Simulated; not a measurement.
**A computed series for ZnSnAs2: response to strain**

Start from ZnSnAs2 in the chalcopyrite structure (space group I-42d, No. 122).

Space group I-42d (No. 122); a = b = 5.839 Å, c = 11.737 Å, α = β = γ = 90.00°

```
atom  site  symmetry       x       y       z
----  ----  --------  ------  ------  ------
Sn      4b      -4..  0.0000  0.0000  0.5000
As      8d       .2.  0.2242  0.2500  0.1250
Zn      4a      -4..  0.0000  0.0000  0.0000
```
(The calculation used a cell of 8 atoms; values per cell refer to that cell.)

Strains are applied to the cell and any free atomic positions relax.

Calculations: PBEsol (PAW; 420 eV plane waves; no SOC).

Notes on the quantities. energy relative to the base: free energy F; pressure: mean of the normal stresses, compression positive.

| change | energy relative to the base | band gap | pressure | shortest interatomic distance |
|---|---|---|---|---|
| base | 0 meV/atom | zero | 0.0 GPa | 4.628 bohr |
| isotropic strain −3.00 % | +43 meV/atom | 0.30 eV | 6.9 GPa | 4.473 bohr |
| isotropic strain −2.25 % | +24 meV/atom | 0.19 eV | 4.9 GPa | 4.512 bohr |
| isotropic strain −1.50 % | +10 meV/atom | 0.09 eV | 3.1 GPa | 4.550 bohr |
| isotropic strain −0.75 % | +2.5 meV/atom | zero | 1.4 GPa | 4.589 bohr |

A case with no gap was solved on a k-mesh chosen for an insulator, which is coarse for it. Whether these cells are dynamically stable was not tested. All final runs are without spin polarisation. A zero or small gap of ZnSnAs2 can be the functional's error rather than a property of the material.
